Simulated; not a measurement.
## A computed series for InPd: response to strain

Start from InPd in the CsCl type structure (space group Pm-3m, No. 221; relaxed with 0.1 eV smearing).

```
InPd
1.0
    3.30629     0.00000     0.00000
    0.00000     3.30629     0.00000
    0.00000     0.00000     3.30629
In Pd
1 1
Direct
  0.50000   0.50000   0.50000
  0.00000   0.00000   0.00000
```

Cartesian axes are those of the cell as printed.

Strains are applied to the cell and any free atomic positions relax; under biaxial strain the out-of-plane vector relaxes too.

The values are results of PBE, no SOC, not measurements.

Notes on the quantities. energy relative to the base: free energy F.

| biaxial strain, plane normal [001], relaxed out of plane (%) | energy relative to the base (meV/atom) |
|---|---|
| -3 | 6.7 |
| -2.5 | 4.7 |
| -2 | 3.0 |
| -1.5 | 1.6 |
| -1 | 0.7 |
| -0.5 | ? |
| 0 | 0.0 |

Question: Fit ΔE = Aε² + Bε³ (ε in %) to the rows shown and predict the withheld row.

Answer: Least squares on the printed values gives A = 0.730 and B = -0.0060 meV/atom (largest residual 0.1 meV/atom); this predicts 0.2 meV/atom, and the run gives 0.2 meV/atom, in agreement.

No phonon test of stability was made. The final runs are not spin-polarised.
